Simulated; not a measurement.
Cell of (MgTe)4/(CdTe)10 zinc blende (110) superlattice on MgTe (MgTe held in this type, which need not be the stable form), relaxed at this level with a, b, angles of the cell held:

```xyz
28
Lattice="4.6033 0.0000 0.0000 0.0000 6.5100 0.0000 0.0000 0.0000 32.9452" Properties=species:S:1:pos:R:3 pbc="T T T"
Mg     0.0000    -0.0147     0.0085
Te     2.3016     1.5962     0.0273
Mg     2.3016     3.2402     2.3149
Te     0.0000     4.8619     2.3065
Mg     0.0000    -0.0148     4.6028
Te     2.3016     1.6069     4.6112
Mg     2.3016     3.2403     6.9093
Te     0.0000     4.8512     6.8905
Cd     0.0000    -0.0182     9.2391
Te     2.3016     1.6609     9.2369
Cd     2.3016     3.2405    11.6186
Te     0.0000     4.9114    11.6191
Cd     0.0000    -0.0120    13.9938
Te     2.3016     1.6568    13.9942
Cd     2.3016     3.2431    16.3692
Te     0.0000     4.9118    16.3689
Cd     0.0000    -0.0122    18.7440
Te     2.3016     1.6567    18.7440
Cd     2.3016     3.2428    21.1190
Te     0.0000     4.9117    21.1190
Cd     0.0000    -0.0119    23.4938
Te     2.3016     1.6568    23.4941
Cd     2.3016     3.2430    25.8692
Te     0.0000     4.9118    25.8688
Cd     0.0000    -0.0145    28.2444
Te     2.3016     1.6564    28.2440
Cd     2.3016     3.2368    30.6239
Te     0.0000     4.9159    30.6261
```

Computed with PBE (plane waves to 420 eV, PAW). Spin–orbit coupling is left out. Its k-point mesh 5×4×1, Fermi–Dirac width 0.01 eV.

Q: Give the plane-averaged electrostatic potential energy of an electron along the normal (the smooth PAW potential), about its mean over the cell.

A: (z (Å), V (eV)): (0.000, -1.35); (0.293, -1.16); (0.586, -0.47); (0.879, 0.83); (1.171, 1.73); (1.318, 1.43); (1.611, 0.04); (1.904, -0.99); (2.196, -1.34); (2.489, -1.37); (2.782, -0.89); (3.075, 0.35); (3.368, 1.66); (3.514, 1.73); (3.807, 0.54); (4.100, -0.78); (4.393, -1.35); (4.686, -1.35); (4.978, -1.07); (5.271, -0.12); (5.564, 1.29); (5.857, 1.59); (6.003, 1.00); (6.296, -0.34); (6.589, -1.11); (6.882, -1.34); (7.175, -1.30); (7.468, -0.52); (7.760, 0.99); (8.053, 1.97); (8.200, 1.69); (8.493, -0.08); (8.785, -0.99); (9.078, -0.63); (9.371, -0.59); (9.664, -0.97); (9.957, -0.16); (10.250, 1.73); (10.542, 2.00); (10.689, 1.26); (10.982, -0.55); (11.275, -0.90); (11.567, -0.49); (11.860, -0.74); (12.153, -0.87); (12.446, 0.54); (12.739, 2.08); (12.885, 2.06); (13.178, 0.46); (13.471, -0.89); (13.764, -0.73); (14.057, -0.49); (14.349, -0.91); (14.642, -0.52); (14.935, 1.31); (15.228, 2.11); (15.374, 1.63); (15.667, -0.25); (15.960, -0.95); (16.253, -0.55); (16.546, -0.63); (16.839, -0.95); (17.132, 0.10); (17.424, 1.90); (17.571, 2.14); (17.864, 0.91); (18.156, -0.74); (18.449, -0.83); (18.742, -0.47); (19.035, -0.83); (19.328, -0.75); (19.621, 0.88); (19.914, 2.14); (20.060, 1.91); (20.353, 0.13); (20.646, -0.95); (20.939, -0.64); (21.231, -0.54); (21.524, -0.95); (21.817, -0.27); (22.110, 1.61); (22.256, 2.11); (22.549, 1.34); (22.842, -0.50); (23.135, -0.92); (23.428, -0.50); (23.721, -0.72); (24.013, -0.90); (24.306, 0.43); (24.599, 2.05); (24.746, 2.09); (25.038, 0.56); (25.331, -0.86); (25.624, -0.75); (25.917, -0.49); (26.210, -0.90); (26.503, -0.58); (26.795, 1.22); (26.942, 1.96); (27.235, 1.70); (27.528, -0.17); (27.820, -0.96); (28.113, -0.56); (28.406, -0.61); (28.699, -0.95); (28.992, 0.02); (29.285, 1.86); (29.431, 2.17); (29.724, 1.06); (30.017, -0.68); (30.310, -0.88); (30.602, -0.49); (30.895, -0.82); (31.188, -0.86); (31.481, 0.64); (31.627, 1.53); (31.920, 1.80); (32.213, 0.38); (32.506, -0.92); (32.799, -1.37)
